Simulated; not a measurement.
## A computed series for Ag: point defects

Consider a 12-atom supercell of Ag in the fcc (Cu type) structure (space group Fm-3m, No. 225; a = 4.1486 Å) at its relaxed geometry.

One neutral defect a cell, atoms relaxed at fixed cell.

Level of theory: PBE, no spin-orbit coupling.

Base values:

The pressure is 0.0 GPa.

**Question.** The aim is a pressure between 8.1 GPa and 8.8 GPa. Which of these changes reaches it?
(A) Ag vacancy
(B) H interstitial (started 2.07 Å from the nearest host atom)
(C) Li interstitial (started 1.80 Å from the nearest host atom)
(D) Au on a Ag site

**Answer.** C, Li interstitial (started 1.80 Å from the nearest host atom). It gives 8.3 GPa; Ag vacancy gives -1.9 GPa; Au on a Ag site gives 0.0 GPa; H interstitial (started 2.07 Å from the nearest host atom) gives 1.2 GPa. Changes not listed may reach it too

In so small a cell the defect repeats every few ångströms: this is an ordered compound, not a dilute defect. The final runs are not spin-polarised.
